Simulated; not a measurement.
**Ge: response to strain and stress**

The reference is Ge in the diamond structure (space group Fd-3m, No. 227).

Space group Fd-3m, origin choice 1 (No. 227); a = b = c = 5.700 Å, α = β = γ = 90.00°

| atom | site | symmetry | x | y | z |
|---|---|---|---|---|---|
| Ge | 8a | -43m | 0.0000 | 0.0000 | 0.0000 |
(The calculation used a cell of 2 atoms; values per cell refer to that cell.)

Atoms relax in every strained cell; under biaxial strain the out-of-plane vector relaxes, under stress the whole cell.

All numbers come from PBE-D3(BJ)/PAW, no spin-orbit coupling.

Computed cases, in order: isotropic strain −2.94 %; isotropic strain −1.91 %; the unstrained base; isotropic strain +0.52 %.

Problem. Between which two neighbouring cases does the band gap open or close?

Solution. Between isotropic strain −1.91 % (0.29 eV) and the unstrained base (zero). The whole series: isotropic strain −2.94 %: 0.39 eV; isotropic strain −1.91 %: 0.29 eV; the unstrained base: zero; isotropic strain +0.52 %: zero.

Each relaxation kept the symmetry of its starting cell; stability was not tested. The base started in C2/m and relaxed to Fd-3m at this level. Whether a small gap is open or closed can change with the level of theory.
